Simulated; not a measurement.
Structures of equal composition on the (111) surface of germanium: P on one of 1 atoms of the third shell, no caps; P on one of 1 surface atoms, no caps; P on one of 1 atoms under the surface, no caps. The slabs share one bottom face, and each structure is named by its start. These are constructed structures in small cells; real faces may alloy, dewet or reconstruct in larger ones, and not all known structures of the face are among them. Slabs of 8 atomic layers (P included) plus the H at the bottom, Fermi-Dirac smearing of 0.025 eV. Bottom of the slabs: built like the top, H on every dangling bond, free. Relaxed from the named starts with such symmetry as they have, on meshes of like density; energies extrapolated to zero smearing; no spin-orbit coupling, no U. Spin-polarised runs, if any, are marked in brackets, and their order is one that fits the cell; the others ran without spin.

These are PBE (plane waves to 420 eV, PAW) values and carry that method's errors.

Problem. Put the candidates in order of energy per 1x1 cell, lowest first, for PBE.

Solution. P on one of 1 atoms under the surface, no caps (0.000 eV, a narrow gap of 0.16 eV by band count), P on one of 1 surface atoms, no caps (0.072 eV, no gap over 0.04 eV on the mesh), P on one of 1 atoms of the third shell, no caps (0.699 eV, no gap over 0.04 eV on the mesh)
